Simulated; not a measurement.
Cell and atoms of amorphous Ga₁₅Sb₃₅:

```
CELL_PARAMETERS angstrom
     12.38658    -0.33568    -0.71771
     -0.33568     9.75430     0.53975
     -0.71771     0.53975    10.64127
ATOMIC_POSITIONS crystal
  Ga 0.71038 0.31980 0.92179
  Ga 0.66932 0.58647 0.75893
  Ga 0.80810 0.83704 0.96117
  Ga 0.93395 0.93262 0.41037
  Ga 0.62816 0.37042 0.63195
  Ga 0.95308 0.21197 0.23386
  Ga 0.46255 0.03478 0.66279
  Ga 0.19651 0.81259 0.24944
  Ga 0.05195 0.72188 0.53261
  Ga 0.25813 0.99656 0.00751
  Ga 0.15151 0.30668 0.86851
  Ga 0.84818 0.14948 0.46918
  Ga 0.47458 0.08156 0.05302
  Ga 0.52570 0.36182 0.12706
  Ga 0.91102 0.04736 0.83029
  Sb 0.62598 0.83712 0.58834
  Sb 0.28129 0.33792 0.55206
  Sb 0.36131 0.76852 0.78201
  Sb 0.26531 0.86949 0.49465
  Sb 0.05636 0.96470 0.68144
  Sb 0.91923 0.33637 0.81640
  Sb 0.83128 0.52181 0.54755
  Sb 0.51844 0.57632 0.92315
  Sb 0.46533 0.89549 0.36094
  Sb 0.63130 0.12607 0.27167
  Sb 0.48547 0.29189 0.83764
  Sb 0.86490 0.73700 0.73017
  Sb 0.30467 0.73299 0.06087
  Sb 0.43660 0.61831 0.55479
  Sb 0.72586 0.11122 0.66969
  Sb 0.07027 0.71828 0.91007
  Sb 0.74082 0.77035 0.38200
  Sb 0.97474 0.82530 0.18503
  Sb 0.54390 0.76501 0.15063
  Sb 0.05982 0.08396 0.04594
  Sb 0.02229 0.32133 0.57349
  Sb 0.26024 0.52850 0.31679
  Sb 0.78095 0.54673 0.05277
  Sb 0.13667 0.12044 0.41283
  Sb 0.29936 0.13454 0.22845
  Sb 0.17488 0.57152 0.73641
  Sb 0.47529 0.23826 0.45354
  Sb 0.77262 0.38661 0.30156
  Sb 0.56054 0.52148 0.34322
  Sb 0.29333 0.39878 0.08309
  Sb 0.26603 0.11061 0.76735
  Sb 0.59078 0.94031 0.89672
  Sb 0.01837 0.53782 0.34064
  Sb 0.00386 0.45690 0.06535
  Sb 0.77147 0.09036 0.07349
```

These are PBE-D3(BJ), scalar-relativistic without spin-orbit coupling (plane waves to 420 eV, PAW) values and carry that method's errors. Neutral PBE cell, which sets pressure and energy at a geometry relaxed on one k-point at (1/4, 1/4, 1/4): sampling: a 2×2×2 Γ-centred mesh; Fermi-Dirac width 0.05 eV; no spin polarisation.

A CHGNet melt-quench gave the starting glass, which DFT then relaxed. The hot cell started wider than the set density and was brought back towards it in steps. It is the lowest in DFT energy of 3 quenches. It is a model cell: composition and starting density were chosen by hand, and all elements were melted together. The geometry includes D3(BJ) dispersion. Its density started from a set value of 5.97 and ended at 6.91 g/cm³, denser than crystalline GaSb and crystalline Sb, so the packing is probably too tight for the real glass, which can also close a gap. Cooling (nominally 53 K/ps over its main leg) ran many orders faster than in experiment, which tends to leave more defects and strain. A cell of this size samples the disorder only roughly. Volume and shape were free in the relaxation.

**Question.** Give the pressure and the spacing of the highest filled and lowest empty levels.

**Answer.** 
The pressure on a 2×2×2 Γ-centred mesh is 0.75 GPa and the largest force and stress component on that mesh (the relaxation ran on one k-point at (1/4, 1/4, 1/4)) comes out as 0.31 eV/Å and 1.6 GPa. There is no gap on a 2×2×2 Γ-centred mesh (PBE): by band count, the highest filled band overlaps the lowest empty one by 0.21 eV.

The levels at the Fermi energy are partly filled. A closed spacing in one fast-quenched cell at PBE doesn't show the material to be a metal.

Cut-offs for bonds: Ga-Ga 2.84 Å, Ga-Sb 3.14 Å, Sb-Sb 3.38 Å.
